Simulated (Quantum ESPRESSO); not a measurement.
σxx against uniaxial strain in rock-salt SrO (space group 225): C11 (Quantum ESPRESSO, PBE)

```
SrO
1.0
    0.00000     2.59821     2.59821
    2.55924     0.00000     2.59821
    2.55924     2.59821     0.00000
Sr O
1 1
Direct
  0.00000   0.00000   0.00000
  0.50000   0.50000   0.50000
```

Computed with PBE, GBRV 1.5 ultrasoft (PBE) pseudopotentials (plane waves; Quantum ESPRESSO). Settings: ecutwfc = 52 Ry; ecutrho = 260 Ry; occupations = smearing; smearing = fermi-dirac; degauss = 0.000734986 Ry; potentials = {Sr: sr_pbe_v1.uspp.F.UPF, O: o_pbe_v1.2.uspp.F.UPF}; K_POINTS = automatic 12 12 12 0 0 0; conv_thr = 1e-10 Ry; mixing_beta = 0.3. The cell above is the first row's. The rows stretch one cube axis (x) by the strain ε and hold the other two. Stress is positive in tension. In all rows fractional positions and the k mesh are held.

```
ε (%)  σxx (GPa)
-----  ---------
-1.5       -2.54
-1.0       -1.60
-0.5       -0.72
0.0         0.11
0.5         0.88
1.0         1.60
1.5         2.28
2.0            ?
```

Taking a parabola for σxx over the 7 complete rows: Least squares gives σxx = 0.107 + 1.6043·ε - 0.1057·ε². Residuals (row less fit): -0.003, 0.003, 0.002, 0.003, -0.003, -0.006, 0.004; standard error 0.005 (degrees of freedom: 4). The slope at ε = 0, 1.6043 GPa per cent, gives C11 ≈ 100 × 1.6043 = 160 GPa, for the static lattice.

Q: What does the fit predict for σxx at ε = 2.0, and how far is the calculated value from it?

A: σxx = 0.107 + 1.6043 × 2.0 - 0.1057 × 2.0² = 2.893 GPa. The calculation gives 2.91 GPa, 0.017 GPa above the prediction (0.3 % of the range of σxx in the table). The row lies outside the fitted rows, so this is an extrapolation. From the scatter of the fitted rows alone, a prediction at this place has a standard error of 0.009 GPa, so the miss is 2.0 times that.

Carrying the step between the two nearest rows on in a straight line would have given 2.96, off by 0.05; series whose last step already gives the withheld value aren't shown. The reference cell has the volume at which an earlier scan in this program and functional put its minimum by a fit. The runs keep the symmetry of the cell, so they don't test it for distortions. The unstrained cell stands at a pressure of -0.11 GPa, and the constants belong to that pressure. By symmetry this strain leaves no force on the atoms; the largest in the rows is 0.000 eV/Å. Cutoffs and mesh are single choices, not tested for convergence of this quantity. Series with a scatter that would blur these digits, or in which a gap closes, are not shown. Strain series were run only where this level's volume lies within 10 % of a first guess from the measured size.
